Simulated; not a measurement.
A set of cells, compared by their work function (top / bottom face where they differ).

Cell A: a slab of Ru (hcp, P6₃/mmc) cut along (0001), 16 atoms, hexagonal cell of 5.44 Å (25.7 Å²), symmetry P-3m1, 6.3 Å thick under 16 Å of vacuum, in-plane vectors held at the crystal's; planes from bottom to top: Ru4 × 4; all atoms within 0.5 Å of the crystal's sites, so no reconstruction; spin state with PBE: run without spin, k-point mesh 10×10×1.
```xyz
16
Lattice="5.4436 0.0000 0.0000 2.7218 4.7143 0.0000 0.0000 0.0000 22.4536" Properties=species:S:1:pos:R:3 pbc="T T T"
Ru     5.4436     1.5714     8.0763
Ru     2.7218     1.5714     8.0763
Ru     6.8045     3.9286     8.0763
Ru     4.0827     3.9286     8.0763
Ru     0.0000     0.0000    10.1457
Ru     2.7218     0.0000    10.1457
Ru     1.3609     2.3571    10.1457
Ru     4.0827     2.3571    10.1457
Ru     5.4436     1.5714    12.3079
Ru     2.7218     1.5714    12.3079
Ru     6.8045     3.9286    12.3079
Ru     4.0827     3.9286    12.3079
Ru     0.0000     0.0000    14.3773
Ru     2.7218     0.0000    14.3773
Ru     1.3609     2.3571    14.3773
Ru     4.0827     2.3571    14.3773
```

Cell B: a slab of Ru (hcp, P6₃/mmc) cut along (0001), 19 atoms, hexagonal cell of 5.44 Å (25.7 Å²), symmetry P3m1, 9.5 Å thick under 16 Å of vacuum, in-plane vectors held at the crystal's; planes from bottom to top: Ru4 × 4 | H | C | O; added, foreign or displaced atoms, above the top plane: CO bound through C to 1 Ru at 1.89 Å; H bound to 3 Ru at 1.89 Å; spin state with PBE: run without spin, k-point mesh 10×10×1.
```yaml
crystal:
  lattice:
    - [5.44359, 0.00000, 0.00000]
    - [2.72180, 4.71429, 0.00000]
    - [0.00000, 0.00000, 25.52961]
  atoms:
    - { symbol: Ru, position: [0.83335, 0.33331, 0.31621] }
    - { symbol: Ru, position: [0.33333, 0.33333, 0.31672] }
    - { symbol: Ru, position: [0.83335, 0.83335, 0.31621] }
    - { symbol: Ru, position: [0.33331, 0.83335, 0.31621] }
    - { symbol: Ru, position: [0.00000, 0.00000, 0.39833] }
    - { symbol: Ru, position: [0.50050, 0.99900, 0.39709] }
    - { symbol: Ru, position: [0.99900, 0.50050, 0.39709] }
    - { symbol: Ru, position: [0.50050, 0.50050, 0.39709] }
    - { symbol: Ru, position: [0.83237, 0.33525, 0.48200] }
    - { symbol: Ru, position: [0.33333, 0.33333, 0.48022] }
    - { symbol: Ru, position: [0.83237, 0.83237, 0.48200] }
    - { symbol: Ru, position: [0.33525, 0.83237, 0.48200] }
    - { symbol: Ru, position: [0.00000, 0.00000, 0.56771] }
    - { symbol: Ru, position: [0.49841, 0.00317, 0.56317] }
    - { symbol: Ru, position: [0.00317, 0.49841, 0.56317] }
    - { symbol: Ru, position: [0.49841, 0.49841, 0.56317] }
    - { symbol: C, position: [0.00000, 0.00000, 0.64190] }
    - { symbol: O, position: [0.00000, 0.00000, 0.68725] }
    - { symbol: H, position: [0.66667, 0.66667, 0.60365] }
```

Plane-wave PAW calculations with the program, its PAW set soft_1, cutoff 420 eV, 500 eV for r2SCAN. The structures are at rest with PBE, within the held lattices; other levels are single points on them. Neutral cells; Fermi-Dirac smearing of at most 0.10 eV in the solids, energies taken to zero width. The lattices are those relaxed with PBE, so at other levels the solids can be strained, which adds to the spread. Cells are local rest points, mostly with their start's symmetry. The d electrons get no Hubbard U. Values are for these cell sizes. Spin-orbit coupling is left out. A dispersion term ran beside these levels; it doesn't touch the electrons. Vacuum level less Fermi level; the slabs are metallic.

**Question.** What does PBE give for the work function (top / bottom face where they differ) of each cell (eV)?

**Answer.** 
```tsv
cell	PBE
A	5.00
B	5.76 / 4.99
```

With PBE the top face's value of B exceeds that of A by 0.76 eV.

**Question.** How do the other levels compare?

**Answer.** 
| system | r2SCAN |
|---|---|
| A | 5.00 |
| B | 5.86 / 4.99 |

With r2SCAN the top face's value of B exceeds that of A by 0.86 eV.
